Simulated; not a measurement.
```yaml
crystal:
  lattice:
    - [0.00000, 2.26657, 2.26657]
    - [2.26657, 0.00000, 2.26657]
    - [2.26657, 2.26657, 0.00000]
  atoms:
    - { symbol: Zn, position: [0.00000, 0.00000, 0.00000] }
    - { symbol: O, position: [0.75000, 0.75000, 0.75000] }
```

Level of theory: r2SCAN with spin-orbit coupling, rigid bands (plane waves, PAW). Condition of this run: hydrostatic pressure 2 GPa (the target of the relaxation). Geometry: cell and atoms relaxed with r2SCAN, then loaded as said.

Predict the electron conductivity mass (n e² τ/σ) at 300 K, by direction if it differs.

0.198 mₑ.

What conductivity effective mass do dilute holes have at 300 K?

1.77 mₑ.

And the band gap?

1.12 eV at this level; semilocal functionals usually fall short of the measured gap.

Rigid bands, one relaxation time for all states, no polarons.

ZnO under load (space group F-43m) is not the form stable at room temperature and pressure; it is a metastable, high-pressure, high- or low-temperature or hypothetical form.
